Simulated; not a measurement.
Terminations of the (000-1) surface of 4H silicon carbide (C plane on top), measured from the surface 'H on every top atom'. Atoms come from or go to: Al: fcc Al, Au: fcc Au, Bi: rhombohedral Bi, Br: ½ Br2(g), C: graphite, Ge: germanium, H: ½ H2(g), N: ½ N2(g), Pb: fcc Pb, Si: silicon. ΔE is the energy of forming the row's surface from that one (negative: more stable at these reservoirs); the vacuum level's shift is aligned on the shared bottom. No zero-point or thermal terms. These are constructed structures in small cells; real faces may alloy, dewet or reconstruct in larger ones, and not all known structures of the face are among them. Slabs of about 11 Å, Fermi-Dirac smearing of 0.025 eV. Bottom of the slabs: H caps. Relaxed from the named starts with such symmetry as they have, on meshes of like density; energies extrapolated to zero smearing; spin only where a row says so; no spin-orbit coupling, no U. Brackets mark spin-polarised runs, whose order is one that fits the cell. The C and Au adatom rows are without spin, though their partly filled dangling bonds may carry moments, which would lower ΔE and could change the work function. Where a second, spin-polarised start was run, the lower counts. A dash marks a value that is undefined for that row (no clear gap, or no work function of a gapped slab) or was not read reliably on its mesh.

Calculation: PBE (plane waves to 420 eV, PAW).

```tsv
surface	atoms added per 1x1	ΔE per 1x1 (eV)	slab gap (eV)	shift of the vacuum level (eV)	work function (eV)
(√3x√3)R30° Bi adatom at H3	+0.333 Bi, -1 H	1.49	[?]	-0.36	–
NH2 on every top atom	+1 H, +1 N	0.56	–	1.16	–
(√3x√3)R30° Bi adatom at T4	+0.333 Bi, -1 H	[?]	[?]	-0.38	–
(√3x√3)R30° Au adatom at H3	+0.333 Au, -1 H	2.47	–	1.06	4.87
2x2 C adatom at T1	+0.25 C, -1 H	2.78	–	3.15	6.57
(√3x√3)R30° Si adatom at T4 [spin, 1.0 μB a cell]	-1 H, +0.333 Si	1.65	0.54	1.35	–
relaxed from the ideal C-terminated 1x1 [spin, 1.0 μB a cell]	-1 H	2.10	–	1.76	–
(√3x√3)R30° Pb adatom at H3 [spin, 0.8 μB a cell]	-1 H, +0.333 Pb	1.61	–	0.08	3.86
(√3x√3)R30° Ge adatom at H3 [spin, 1.0 μB a cell]	+0.333 Ge, -1 H	1.64	–	1.05	–
2x2 cell from a buckled start [spin, 4.0 μB a cell]	-1 H	2.10	–	1.77	–
(√3x√3)R30° Al adatom at T4	+0.333 Al, -1 H	1.58	0.87	-0.04	–
Br on every top atom	+1 Br, -1 H	1.61	–	1.48	3.00
```

Task: Some entries are withheld; supply them.

Result: 
- (√3x√3)R30° Bi adatom at H3, slab gap (eV): 1.65
- (√3x√3)R30° Bi adatom at T4, ΔE per 1x1 (eV): 1.43
- (√3x√3)R30° Bi adatom at T4, slab gap (eV): 1.90
